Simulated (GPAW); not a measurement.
## Worked example: self-consistent single point of NbAu₂ (P1, 3 atoms in the cell) in GPAW

Level of theory: PBEsol, GPAW PAW datasets PBEsol (made by gpaw-setup) (plane waves; GPAW).

Input:

```python
from ase import Atoms
from ase.units import GPa
from gpaw import GPAW

atoms = Atoms(['Nb', 'Au', 'Au'],
              cell=[[4.676470, 0.000000, 0.000000],
                    [-2.338235, 4.049942, 0.000000],
                    [0.000000, 0.000000, 2.743100]],
              positions=[[0.004698, 0.067095, -0.024326],
                         [2.353578, 1.300137, 1.350439],
                         [-0.020041, 2.682710, 1.416987]],
              pbc=True)

calc = GPAW(mode={'name': 'pw', 'ecut': 600},
            xc='PBEsol',
            kpts=(5, 5, 7),
            occupations={'name': 'fermi-dirac', 'width': 0.136},
            nbands=-9,
            convergence={'density': 1e-05, 'energy': 1e-05},
            symmetry={'symmorphic': False, 'tolerance': 0.0005},
            maxiter=100,
            txt='-')

atoms.calc = calc

energy = atoms.get_potential_energy()
print('Energy (eV):', round(energy, 6))
forces = atoms.get_forces()
print('Forces (eV/Ang):')
print(forces.round(5))
stress = atoms.get_stress()
print('Stress (GPa, Voigt):', (stress / GPa).round(4))
```

The program printed (abridged):

```
Input parameters:
  convergence: {density: 1e-05,
                energy: 1e-05}
  kpts: [5 5 7]
  maxiter: 100
  mode: {ecut: 600,
         name: pw}
  nbands: -9
  occupations: {name: fermi-dirac,
                width: 0.136}
  symmetry: {symmorphic: False,
             tolerance: 0.0005}
  xc: PBEsol

species:
  Nb:
    name: Niobium
    Z: 41.0
    valence: 13
    core: 28
    charge: 0.0
    file: Nb.PBEsol.gz

    # Using partial waves for Nb as LCAO basis

  Au:
    name: Gold
    Z: 79.0
    valence: 11
    core: 68
    charge: 0.0
    file: Au.PBEsol.gz

    # Using partial waves for Au as LCAO basis

Reference energy: -1136759.923443  # eV

Spin-paired calculation

Convergence criteria:
 Maximum [total energy] change in last 3 cyles: 1e-05 eV / valence electron
 Maximum integral of absolute [dens]ity change: 1e-05 electrons / valence electron
 Maximum integral of absolute [eigenst]ate change: 4e-08 eV^2 / valence electron
 Maximum number of scf [iter]ations: 100

Symmetries present (total): 1
Symmetries with fractional translations: 0
175 k-points: 5 x 5 x 7 Monkhorst-Pack grid
88 k-points in the irreducible part of the Brillouin zone
       k-points in crystal coordinates                weights
   0:     0.00000000    0.00000000    0.00000000          1/175
   1:     0.00000000    0.00000000    0.14285714          2/175
   2:     0.00000000    0.00000000    0.28571429          2/175
   [... 7 lines left out ...]
          ...
  87:     0.40000000    0.40000000    0.42857143          2/175

Wave functions: Plane wave expansion
  Cutoff energy: 600.000 eV
  Number of coefficients (min, max): 1717, 1751
  Pulay-stress correction: 0.000000 eV/Ang^3 (de/decut=0.000000)

Occupation numbers: Fermi-Dirac:
  width: 0.1360  # eV

Eigensolver

Densities:
  Coarse grid: 27*27*16 grid
  Fine grid: 54*54*32 grid
  Total Charge: 0.000000

Density mixing:
  Method: separate
  Backend: pulay
  Linear mixing parameter: 0.05
  old densities: 5
  Damping of long wavelength oscillations: 50

Hamiltonian:
  XC and Coulomb potentials evaluated on a 54*54*32 grid
  External potential:
    NoExternalPotential

XC parameters: PBEsol with 2 nearest neighbor stencil

Number of atoms: 3
Number of atomic orbitals: 31
Number of bands in calculation: 26
Number of valence electrons: 35
Bands to converge: occupied

Density initialized from atomic densities
  26 bands from LCAO basis set

Atomic positions and initial magnetic moments

Positions:
   0 Nb     0.004698    0.067095   -0.024326    ( 0.0000,  0.0000,  0.0000)
   1 Au     2.353578    1.300137    1.350439    ( 0.0000,  0.0000,  0.0000)
   2 Au    -0.020041    2.682710    1.416987    ( 0.0000,  0.0000,  0.0000)

Unit cell:
           periodic     x           y           z      points  spacing
  1. axis:    yes    4.676470    0.000000    0.000000    27     0.1500
  2. axis:    yes   -2.338235    4.049942    0.000000    27     0.1500
  3. axis:    yes    0.000000    0.000000    2.743100    16     0.1714

  Lengths:   4.676470   4.676470   2.743100
  Angles:   90.000000  90.000000 119.999999

Effective grid spacing dv^(1/3) = 0.1645

     iter     time        total  log10-change:
                         energy   eigst   dens
iter:   1 --:--:--   -21.455023
iter:   2 --:--:--   -21.022827   -1.48  -1.15
iter:   3 --:--:--   -19.704979   -0.81  -1.17
iter:   4 --:--:--   -19.408397   -2.22  -1.74
iter:   5 --:--:--   -19.320864   -1.91  -1.68
iter:   6 --:--:--   -19.490003   -1.89  -2.07
iter:   7 --:--:--   -19.276223   -2.07  -1.79
iter:   8 --:--:--   -19.279374   -4.24  -2.72
iter:   9 --:--:--   -19.273632   -3.67  -2.61
iter:  10 --:--:--   -19.273483   -4.50  -2.83
iter:  11 --:--:--   -19.273434c  -5.12  -2.90
iter:  12 --:--:--   -19.273731c  -4.25  -3.02
iter:  13 --:--:--   -19.273226   -4.50  -2.96
iter:  14 --:--:--   -19.273170   -5.73  -3.90
iter:  15 --:--:--   -19.273184c  -6.54  -3.79
iter:  16 --:--:--   -19.273171c  -6.53  -3.95
iter:  17 --:--:--   -19.273165c  -7.27  -4.06
iter:  18 --:--:--   -19.273168c  -7.58c -4.06
iter:  19 --:--:--   -19.273183c  -7.33  -4.05
iter:  20 --:--:--   -19.273182c  -8.42c -4.11
iter:  21 --:--:--   -19.273168c  -7.08  -4.12
iter:  22 --:--:--   -19.273169c  -8.17c -4.42
iter:  23 --:--:--   -19.273171c  -8.33c -4.56
iter:  24 --:--:--   -19.273169c  -8.14c -4.56
iter:  25 --:--:--   -19.273174c  -7.93c -4.66
iter:  26 --:--:--   -19.273175c  -9.15c -5.23c

Converged after 26 iterations.

Dipole moment: (-0.133958, -1.800319, 0.486905) |e|*Ang

Energy contributions relative to reference atoms: (reference = -1136759.923443)

Kinetic:        -37.834700
Potential:      +27.605935
External:        +0.000000
XC:              -9.383914
Entropy (-ST):   -0.066714
Local:           +0.372862
SIC:             +0.000000
--------------------------
Free energy:    -19.306532
Extrapolated:   -19.273175

Showing only first 2 kpts
 Kpt  Band  Eigenvalues  Occupancy
  0    15      8.64363    2.00000
  0    16      8.90951    2.00000
  0    17      8.98969    2.00000
  0    18     13.74083    0.00000

  1    15      9.51468    1.99999
  1    16      9.79630    1.99989
  1    17      9.87142    1.99981
  1    18     12.87164    0.00001

Fermi level: 11.12778

No gap
No difference between direct/indirect transitions
Energy (eV): -19.273175

Forces in eV/Ang:
  0 Nb   -0.01681   -0.55380    0.11415
  1 Au   -0.32590    0.58033    0.00723
  2 Au    0.34269   -0.02676   -0.12143

Stress tensor:
     0.029620    -0.006660    -0.000076
    -0.006660     0.014057     0.001332
    -0.000076     0.001332     0.017867
Stress (GPa, Voigt): [ 4.7456  2.2521  2.8625  0.2134 -0.0123 -1.0671]
```

The run converged in 26 iterations. GPAW prints stress with tension positive.

The starting cell comes from a database of computed structures (which also holds hypothetical and non-ambient phases and stackings), without a prior relaxation at this level. Its atoms were displaced at random from the sites of space group no. 191. Spin-orbit coupling is off. Spin polarisation is off. With a pressure of about -3 GPa the cell is away from its equilibrium volume at this level.

Cost on one core of a shared machine: roughly 90 s.
